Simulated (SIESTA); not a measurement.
Input and output of a self-consistent single point for the (001) slab of Na3BrO (cut from a parent of space group no. 221; 10 atoms in the cell) (SIESTA).

Level of theory: GGA PBEsol, numerical atomic orbitals DZP, PseudoDojo PBEsol standard norm-conserving potentials (rewritten from UPF to PSML) in SIESTA.

The change in words: vacuum of 25 angstrom (first run: 14 Å). Reference geometry:
```xyz
10
Lattice="4.5105 0.0000 0.0000 0.0000 4.5105 0.0000 0.0000 0.0000 20.7657" Properties=species:S:1:pos:R:3 pbc="T T T"
Na     0.0000     2.2552     7.0000
Na     2.2552     0.0000     7.0000
Na     2.2552     2.2552     9.2552
Br     0.0000     0.0000     9.2552
O      2.2552     2.2552     7.0000
Na     0.0000     2.2552    11.5105
Na     2.2552     0.0000    11.5105
Na     2.2552     2.2552    13.7657
Br     0.0000     0.0000    13.7657
O      2.2552     2.2552    11.5105
```

Reference input (self-consistent single point, DFT, GGA PBEsol, numerical atomic orbitals DZP, PseudoDojo PBEsol standard norm-conserving potentials (rewritten from UPF to PSML)): XC.functional = GGA; XC.authors = PBEsol; potentials = PseudoDojo PBEsol standard; PAO.BasisSize = DZP; PAO.EnergyShift = 0.01 Ry; MeshCutoff = 400 Ry; kgrid.MonkhorstPack = 3 3 1; OccupationFunction = FD; ElectronicTemperature = 232.09 K; MaxSCFIterations = 150; SCF.Mixer.Method = Pulay; SCF.Mixer.Weight = 0.1. This run's input differs from it in these lines:

```diff
@@ -15,3 +15,3 @@
      0.000000000    1.000000000    0.000000000
-     0.000000000    0.000000000    4.603897515
+     0.000000000    0.000000000    7.042672106
 %endblock LatticeVectors
@@ -19,12 +19,12 @@
 %block AtomicCoordinatesAndAtomicSpecies
-     0.000000000    0.500000000    0.337094000  1
-     0.500000000    0.000000000    0.337094000  1
-     0.500000000    0.500000000    0.445697000  1
-     0.000000000    0.000000000    0.445697000  2
-     0.500000000    0.500000000    0.337094000  3
-     0.000000000    0.500000000    0.554303000  1
-     0.500000000    0.000000000    0.554303000  1
-     0.500000000    0.500000000    0.662906000  1
-     0.000000000    0.000000000    0.662906000  2
-     0.500000000    0.500000000    0.554303000  3
+     0.000000000    0.500000000    0.393506000  1
+     0.500000000    0.000000000    0.393506000  1
+     0.500000000    0.500000000    0.464501000  1
+     0.000000000    0.000000000    0.464501000  2
+     0.500000000    0.500000000    0.393506000  3
+     0.000000000    0.500000000    0.535499000  1
+     0.500000000    0.000000000    0.535499000  1
+     0.500000000    0.500000000    0.606494000  1
+     0.000000000    0.000000000    0.606494000  2
+     0.500000000    0.500000000    0.535499000  3
 %endblock AtomicCoordinatesAndAtomicSpecies
```

The program printed (abridged):

```
        iscf     Eharris(eV)        E_KS(eV)     FreeEng(eV)     dDmax    Ef(eV) dHmax(eV)
   scf:    1    -9168.335928    -9192.808153    -9192.808153  0.771112 -4.963402 20.636832
   scf:    2    -9203.923798    -9198.717588    -9198.717588  0.121956 -6.753398 14.647932
   scf:    3    -9199.253489    -9203.854226    -9203.854226  0.216902 -3.157187  6.061198
   scf:    4    -9204.386523    -9204.908477    -9204.908477  0.083479 -4.118382  2.423316
   scf:    5    -9202.738140    -9204.020439    -9204.020439  0.095146 -3.372189  6.472407
   [... 8 lines left out ...]
   scf:   14    -9205.112932    -9205.112931    -9205.112931  0.000055 -3.512932  0.004377
   scf:   15    -9205.112932    -9205.112932    -9205.112932  0.000110 -3.513253  0.000296
   scf:   16    -9205.112932    -9205.112932    -9205.112932  0.000048 -3.513387  0.000186
   scf:   17    -9205.112932    -9205.112932    -9205.112932  0.000004 -3.513412  0.000134
SCF Convergence by DM+H criterion
max |DM_out - DM_in|         :     0.0000036067
max |H_out - H_in|      (eV) :     0.0001344169
SCF cycle converged after 17 iterations

Using DM_out to compute the final energy and forces

siesta: E_KS(eV) =            -9205.1129

siesta: E_KS - E_eggbox =     -9205.1129

siesta: Atomic forces (eV/Ang):
     1    0.000000   -0.000000   -0.177023
     2    0.000000    0.000000   -0.177023
     3    0.000000    0.000000    0.022458
     4    0.000000   -0.000000   -0.020385
     5    0.000000    0.000000    0.235147
     6   -0.000000    0.000000    0.042239
     7    0.000000    0.000000    0.042239
     8    0.000000   -0.000000   -0.111190
     9   -0.000000    0.000000   -0.000200
    10    0.000000   -0.000000    0.142659
   Tot    0.000000    0.000000   -0.001078
   Max    0.235147
   [... lines left out ...]
siesta: FreeEng =     -9205.112932
   [... lines left out ...]

siesta: Cell volume =        646.250856 Ang**3

siesta: Pressure (static):
siesta:                Solid            Molecule  Units
siesta:          -0.00002222         -0.00002378  Ry/Bohr**3
siesta:          -0.00203972         -0.00218360  eV/Ang**3
siesta:          -3.26799589         -3.49851890  kBar

siesta: Electric dipole (a.u.)  =   -0.000000   -0.000000    0.207424
siesta: Electric dipole (Debye) =   -0.000000   -0.000000    0.527219
```

The run converged in 17 iterations. Against the reference run the free energy is nearly the same (within 1 meV/atom), the largest force goes from 0.223 to 0.235 eV/Å and the gap on the mesh goes from 1.870 to 1.844 eV.

The starting cell comes from a database of computed structures (which also holds hypothetical and non-ambient phases and stackings), without a prior relaxation at this level. The slab is cut from that crystal, and its faces are unrelaxed. One face is a Na2O layer and the other a NaBr layer, so the slab has a net dipole along its normal. No dipole correction was set, so the periodic images put an artificial field across the slab, which weakens as the vacuum grows and shifts forces and gap. Its lattice was rescaled by up to half a per cent. Spin polarisation is off, though cut faces can carry moments; a gap of a slab can lie between surface states. Values carry the incompleteness of an atom-centred basis.

Cost on one core of a shared machine: roughly 2 min.
